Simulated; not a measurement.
An input for the program (PBEsol) and the part of its output that reports the quasi-harmonic study. Lengths are of the primitive cell. The run noted for one of its cells that the k mesh resolves the field response roughly. At this level the gap is small or closed, and a narrow smearing was used. Dynamical quadrupoles are not included, which affects long acoustic waves in this non-centrosymmetric crystal.

Input:
```yaml
crystal:
  lattice:
    - [0.0, 3.055858535, 3.055858535]
    - [3.055858535, 0.0, 3.055858535]
    - [3.055858535, 3.055858535, 0.0]
  atoms:
    - { symbol: Sb, position: [0.25, 0.25, 0.25] }
    - { symbol: Ga, position: [0.0, 0.0, 0.0] }
kpoints:
  mp_grid: { grid: [10, 10, 10] }
hamiltonian:
  xc: pbesol
  pseudopotentials: { kind: paw }
scf:
  occupations: { method: fermi_dirac, width: 0.03 }
phonons:
  method: dfpt
  qmesh: [5, 5, 5]
  temperatures: { t_max: 1000, t_step: 25 }
  thermal_expansion: {}
checkpoint:
  write: run
```

```
--- Thermal expansion: 10 cells in 3 rounds, 0 GPa ---
  no lower state was reached at cell 4
  without vibrations: a 4.32119, b 4.32119, c 4.32119 Å, V 57.0551 Å³, B 51.04 GPa
  at 0 K: a 4.32613, b 4.32613, c 4.32613 Å, V 57.2509 Å³, B 50.64 GPa
  zero-point expansion: a +0.114, b +0.114, c +0.114, V +0.343 %
      T/K        a/Å        b/Å        c/Å       V/Å³ | expansion of a, b, c, V (1e-6/K)   | that of V in the mean from 25 °C | C_P, C_V (J/mol K of the cell) | B_T, B_S (GPa)
     0.00    4.32613    4.32613    4.32613    57.2509 |    0.00    0.00    0.00    0.00 |   12.74 |     0.000     0.000 |    50.64    50.64
   100.00    4.32649    4.32649    4.32649    57.2652 |    3.59    3.59    3.59   10.78 |   17.91 |    34.854    34.834 |    50.33    50.36
   200.00    4.32876    4.32876    4.32876    57.3555 |    6.28    6.28    6.28   18.83 |   20.16 |    45.201    45.079 |    49.68    49.82
   298.15    4.33162    4.33162    4.33162    57.4692 |    7.06    7.06    7.06   21.19 |       - |    47.849    47.622 |    49.00    49.23
   375.00    4.33403    4.33403    4.33403    57.5652 |    7.39    7.39    7.39   22.17 |   21.73 |    48.749    48.440 |    48.45    48.76
   475.00    4.33730    4.33730    4.33730    57.6956 |    7.69    7.69    7.69   23.07 |   22.28 |    49.408    48.989 |    47.70    48.11
   575.00    4.34069    4.34069    4.34069    57.8311 |    7.94    7.94    7.94   23.83 |   22.75 |    49.830    49.296 |    46.93    47.44
   675.00    4.34419    4.34419    4.34419    57.9712 |    8.19    8.19    8.19   24.57 |   23.18 |    50.151    49.495 |    46.12    46.73
   775.00    4.34781    4.34781    4.34781    58.1160 |    8.44    8.44    8.44   25.32 |   23.60 |    50.429    49.642 |    45.28    46.00
  the static fit leaves 0.004 meV an atom of the energies and, of the stresses, 0.004 GPa of each cell's largest along a strain (root mean squares over the cells), whose Pulay part it has at -0.015 GPa
  vibrations' free energy: its fit passes through its cells
  the electrons' free energy at temperature is in it; its fit leaves 0.0007 meV an atom at the most
  free energies summed between the sampled wave vectors
  estimated error of the fitted expansion in any direction: up to 0.060e-6/K, at 1000 K, with few degrees of freedom (an estimate, not a bound: it was exceeded on models of known expansion)
  by sums over the sampled wave vectors an expansion of the volume parts by up to 0.56e-6/K
  by a static energy of one degree less an expansion of the volume parts by up to 0.07e-6/K
  band gaps on the cells' k-points are 0.000 to 0.215 eV
  field_response_mesh_resolution in the phonons of 1 cell: 4
```

Warnings of the run: phonon_interpolation_lacks_quadrupole_term, thermal_expansion_settings.

Cost: about 4 core-hours (a rough figure).

Whether this phase is the stable one at each condition was not tested.

The program is a first-principles code.
